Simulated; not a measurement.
**A constructed model of the (0001) surface of hcp Ru, a pseudomorphic layer of Zn in the other hollow (bottom of the slab: a bare face, its two planes held)**

Computed with PBE (plane waves to 420 eV, PAW).

Model: 7-atom slab, 13.1 Å thick at the start with caps and adatoms (thin: gaps and levels are the slab's own), 16x16x1 mesh, Fermi-Dirac 0.1 eV, dipole correction, 2 atoms held, the rest relaxed; held to the start's symmetry, so lower structures may exist; no spin, no spin-orbit, no U. In PBE it is, or lies within 0.01 eV a 1x1 cell of, the lowest of the 2 structures of its composition computed so far; subsurface sites and larger cells were not tried.

```
Quantity                                         Result
-----------------------------  ------------------------
work function of the top face                   4.52 eV
energy released by relaxation                  0.035 eV
cost                           roughly 2.6 core-minutes
```
